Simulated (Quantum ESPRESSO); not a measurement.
Short convergence ladders for NaBr (I4mm, 2 atoms in the cell)

```
NaBr
1.0
    2.10016    -2.10016     2.97008
    2.10016     2.10016     2.97008
   -2.10016    -2.10016     2.97008
Na Br
1 1
Direct
  0.01683   0.99158   0.99158
  0.00000   0.50000   0.50000
```

Base method: PBE, SSSP 1.1.2 efficiency (PBE) pseudopotentials (plane waves; Quantum ESPRESSO 7.5).

Base settings: ecutwfc = 40 Ry; ecutrho = 320 Ry; occupations = smearing; smearing = fermi-dirac; degauss = 0.00147 Ry; potentials = {Na: na_pbe_v1.5.uspp.F.UPF, Br: br_pbe_v1.4.uspp.F.UPF}; K_POINTS = automatic 3 3 3 0 0 0; conv_thr = 1e-10 Ry.

The count of work is k-points × plane waves × bands × iterations; it is no time. 

**The wave-function cutoff**

Level: DFT, PBE, plane waves, GBRV ultrasoft (PBE) pseudopotentials, which for Na and Br are the same files as in the base settings.

Moved along: ecutrho.

The second cell is the first with its lattice scaled by 0.98.

The mesh stays at the base's, so the ladder's end is converged at best in this setting alone.

Only quantities that move along the ladder and can be compared are tabulated; the gap is left out on so coarse a mesh.

| ecutwfc | free energy less the last step's (meV/atom) | energy of the compressed cell less the first (meV/atom) | pressure (GPa) | largest difference of a force vector from the last step's (eV/Å) | count of work / last |
|---|---|---|---|---|---|
| 18 Ry | 4962.69 | 73.36 | -118.83 | 0.016 | 0.096 |
| 22 Ry | 1338.36 | 4.56 | -40.62 | 0.007 | 0.15 |
| 28 Ry | 127.89 | 27.95 | -4.74 | 0.000 | 0.18 |
| 34 Ry | 9.42 | 21.57 | 0.94 | 0.000 | 0.25 |
| 40 Ry | 3.88 | 21.79 | 1.41 | 0.000 | 0.36 |
| 48 Ry | 2.35 | 21.80 | 1.40 | 0.000 | 0.47 |
| 60 Ry | 1.69 | 21.81 | 1.41 | 0.000 | 0.65 |
| 80 Ry | 0.00 | 21.79 | 1.42 | 0.000 | 1.0 |

Coarsest ecutwfc that holds the energy of the compressed cell less the first within 1 meV/atom of the last step, with all finer ones: 34 Ry, at 0.25 of the last step's count of work; the step before is off by 6.2 meV/atom.

Coarsest ecutwfc that holds the pressure within 0.1 GPa of the last step, with all finer ones: 40 Ry, at 0.36 of the last step's count of work; the step before is off by 0.47 GPa.

State of the free energy at the end of the ladder: still drifting one way, by 2.4 meV/atom over the last two steps, so the last step is no safe reference.

At the lowest cutoff the pressure lies 120 GPa under the last step's, the usual sign of Pulay stress in an incomplete plane-wave basis.

**The density cutoff**

The second cell is the first with its lattice scaled by 0.98.

The mesh stays at the base's, so the ladder's end is converged at best in this setting alone.

Only quantities that move along the ladder and can be compared are tabulated; the gap is left out on so coarse a mesh.

```csv
ecutrho,free energy less the last step's (meV/atom),energy of the compressed cell less the first (meV/atom),pressure (GPa),largest difference of a force vector from the last step's (eV/Å)
80 Ry,-92.28,23.11,6.52,0.026
120 Ry,1.60,21.90,1.39,0.000
160 Ry,0.33,21.79,1.41,0.000
240 Ry,0.22,21.80,1.41,0.000
320 Ry,0.13,21.81,1.41,0.000
400 Ry,0.04,21.80,1.41,0.000
480 Ry,0.04,21.80,1.41,0.000
640 Ry,0.00,21.80,1.42,0.000
```

Coarsest ecutrho that holds the pressure within 0.5 GPa of the last step, with all finer ones: 120 Ry; the step before is off by 5.1 GPa.

Coarsest ecutrho that holds the energy of the compressed cell less the first within 0.2 meV/atom of the last step, with all finer ones: 120 Ry; the step before is off by 1.3 meV/atom.

Coarsest ecutrho that holds the forces within 0.005 eV/Å of the last step, with all finer ones: 120 Ry; the step before is off by 0.026 eV/Å.

The energy difference between the two cells stays within 1 meV/atom of the last step's from 120 Ry on, the total only from 160 Ry on: much of the error is common to both cells and cancels.

On the base run: the starting cell has typed, rounded lattice constants, without a prior relaxation at this level. Its lattice was rescaled by up to half a per cent. One atom was moved a little off its site on purpose.
